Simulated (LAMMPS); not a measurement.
Symmetric tilt boundaries about [111] in Ag (fcc) at 0 K, each the lowest of many starting structures.

Level of theory: classical force field (static), pair style eam, the elements' _u3.eam files (universal-3 set of Foiles, Baskes and Daw), run in LAMMPS.

```json
[
 {"rotation (°)": "13.2", "energy": "0.472 J/m²", "Σ": "57", "excess volume": "0.25 Å", "plane": "(7-81)"},
 {"rotation (°)": "21.8", "energy": "0.641 J/m²", "Σ": "21", "excess volume": "0.38 Å", "plane": "(21-3)"},
 {"rotation (°)": "27.8", "energy": "0.673 J/m²", "Σ": "13", "excess volume": "0.38 Å", "plane": "(52-7)"},
 {"rotation (°)": "32.2", "energy": "0.666 J/m²", "Σ": "39", "excess volume": "0.40 Å", "plane": "(5-72)"},
 {"rotation (°)": "38.2", "energy": "0.646 J/m²", "Σ": "7", "excess volume": "0.33 Å", "plane": "(2-31)"},
 {"rotation (°)": "50.6", "energy": "0.650 J/m²", "Σ": "37", "excess volume": "0.34 Å", "plane": "(10 1 -11)"}
]
```

Caution (row 50.6): the lowest energy was reached by under three starts, so a lower structure may have been missed.
